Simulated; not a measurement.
Surface: Si(100) 2x1 dimer surface, one row of 4 dimers, 5 layers, bottom layer H-capped and fixed, every top atom capped by H; cell 7.7 x 15.3 Å; one H replaced by OH; about 5 Å thick over the host's atoms, 24 atoms held; the lower dihydride is canted and the layers over it are shifted sideways by a few tenths of an Å, alike in all states. All values below come from PBE-D3(BJ) (plane waves to 420 eV, PAW). Sampling: 2x1x1 k points. The slab states were run without spin polarisation. Results hold for this slab, coverage and mesh. Barriers come from a climbing-image nudged elastic band between relaxed ends, or a saddle search from its top (force threshold 0.05 eV/Å), without zero-point or thermal terms. The saddle order is not shown. The ends were relaxed from one prepared geometry each.

Structure at the top of the path for: H2O attacks the fragment of TMA (once exchanged) and alkane forms, starting from the surface left by an earlier step (TMA exchanges a ligand with a surface O-H group and alkane forms), after CH4 has left.

```
CELL_PARAMETERS angstrom
      7.66716     0.00000     0.00000
      0.00000    15.33432     0.00000
      0.00000     0.00000    27.50000
ATOMIC_POSITIONS crystal
  Si 0.21829 0.04183 0.27647
  Si 0.21803 0.29214 0.27650
  Si 0.53182 0.04188 0.27648
  Si 0.53151 0.29227 0.27634
  Si 0.13822 0.16692 0.23226
  Si 0.13704 0.41699 0.23220
  Si 0.61156 0.16696 0.23226
  Si 0.61157 0.41742 0.23218
  Si 0.37492 0.16102 0.17830
  Si 0.37448 0.41117 0.17843
  Si 0.87490 0.16557 0.18678
  Si 0.87424 0.41530 0.18663
  Si 0.37503 0.03517 0.13036
  Si 0.37497 0.28536 0.13041
  Si 0.87499 0.04077 0.13597
  Si 0.87508 0.29067 0.13586
  Si 0.12500 0.06250 0.08644
  Si 0.12500 0.31250 0.08644
  Si 0.62500 0.06250 0.08644
  Si 0.62500 0.31250 0.08644
  H  0.10931 0.02534 0.03636
  H  0.12448 0.15942 0.07912
  H  0.10930 0.27535 0.03636
  H  0.12444 0.40943 0.07914
  H  0.64066 0.02534 0.03637
  H  0.62555 0.15942 0.07913
  H  0.64067 0.27534 0.03636
  H  0.62563 0.40943 0.07915
  H  0.60179 0.04094 0.32753
  H  0.14820 0.04077 0.32750
  H  0.14816 0.29108 0.32757
  H  0.60112 0.29074 0.32743
  Si 0.21878 0.54189 0.27619
  Si 0.21883 0.79189 0.27645
  Si 0.53344 0.54186 0.27784
  Si 0.53214 0.79154 0.27635
  Si 0.13683 0.66679 0.23236
  Si 0.13853 0.91677 0.23214
  Si 0.61167 0.66631 0.23222
  Si 0.61190 0.91674 0.23226
  Si 0.37423 0.66063 0.17854
  Si 0.37531 0.91085 0.17827
  Si 0.87419 0.66578 0.18667
  Si 0.87507 0.91548 0.18674
  Si 0.37483 0.53517 0.13034
  Si 0.37505 0.78487 0.13040
  Si 0.87498 0.54080 0.13597
  Si 0.87504 0.79077 0.13587
  Si 0.12500 0.56250 0.08644
  Si 0.12500 0.81250 0.08644
  Si 0.62500 0.56250 0.08644
  Si 0.62500 0.81250 0.08644
  H  0.10931 0.52534 0.03636
  H  0.12448 0.65942 0.07912
  H  0.10930 0.77535 0.03636
  H  0.12444 0.90943 0.07914
  H  0.64066 0.52534 0.03637
  H  0.62555 0.65942 0.07913
  H  0.64067 0.77534 0.03636
  H  0.62563 0.90943 0.07915
  H  0.14942 0.54076 0.32733
  H  0.14982 0.79184 0.32756
  H  0.60181 0.79071 0.32743
  O  0.60852 0.53971 0.33326
  Al 0.75075 0.55107 0.38091
  C  0.89209 0.65615 0.38691
  H  0.81225 0.71186 0.39886
  H  0.00041 0.64913 0.41283
  H  0.94967 0.67465 0.35179
  C  0.87408 0.42958 0.39221
  H  0.97674 0.41744 0.41925
  H  0.80349 0.36859 0.38503
  H  0.94685 0.44312 0.35820
  O  0.63514 0.51913 0.43949
  H  0.74393 0.46803 0.42759
  H  0.66921 0.54967 0.46893
```

```json
{
 "forward_barrier": "0.48 eV",
 "backward_barrier": "1.29 eV",
 "path_length": "4.70 Å",
 "band_iterations": "10",
 "movable_images": "5",
 "Barrier without the D3 term at these geometries": "0.50 eV",
 "cost_of_this_run": "very roughly 60 core-minutes"
}
```

Here TMA is trimethylaluminium monomer, Al(CH3)3.
